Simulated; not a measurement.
**PbTiO3, response to strain**

The parent structure is PbTiO$_{3}$ (space group P4mm, No. 99; a = 3.8604 Å, c = 4.2601 Å). Axes: x, y, z lie along a, b, c of the conventional cell.

Strains are applied to the cell and any free atomic positions relax; under biaxial strain the out-of-plane vector relaxes too; under stress the whole cell relaxes.

The values are results of PBEsol (PAW; 420 eV plane waves; without spin-orbit coupling), not measurements.

```json
[
 {"case": "base", "band gap": "1.70 eV", "volume per atom": "12.70 Å³", "gap character": "indirect, X → Z"},
 {"case": "biaxial strain −1.42 %, plane normal [001], relaxed out of plane", "band gap": "1.73 eV", "volume per atom": "12.97 Å³", "gap character": "indirect, X → Z"},
 {"case": "uniaxial stress, 1 GPa tension along z", "band gap": "1.79 eV", "volume per atom": "13.30 Å³", "gap character": "indirect, X → Z"},
 {"case": "uniaxial stress, 2 GPa compression along z", "band gap": "1.64 eV", "volume per atom": "12.28 Å³", "gap character": "indirect, X → Γ"}
]
```

With Pb present, leaving out spin-orbit coupling can change the band edges. Stability under load was not tested beyond the relaxation. All final runs are without spin polarisation.
